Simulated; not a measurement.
Consider Au in the fcc (Cu type) structure (space group Fm-3m, No. 225; relaxed with 0.1 eV smearing).

```xyz
1
Lattice="0.0000 2.0789 2.0789 2.0789 0.0000 2.0789 2.0789 2.0789 0.0000" Properties=species:S:1:pos:R:3 pbc="T T T"
Au     0.0000     0.0000     0.0000
```

Cartesian axes are those of the cell as printed.

Method: PBE, PAW, 420 eV (spin-orbit coupling left out).

For the base:

The pressure comes out as 0.0 GPa. The shortest interatomic distance comes out as 5.556 bohr.

Perturbation: uniaxial strain ε_yy = +2.13 %, all other strain components held at zero, atoms relaxed at fixed cell.

Question: What happens to the pressure?

Answer: The pressure (mean of the normal stresses, compression positive) goes from zero to -2.7 GPa.

Question: Estimate the effect on the energy relative to the base.

Answer: The energy grows by 3.6 meV/atom.

Question: What does the calculation give for the shortest interatomic distance after the change?

Answer: The shortest interatomic distance remains 5.556 bohr.

Whether these cells are dynamically stable was not tested.
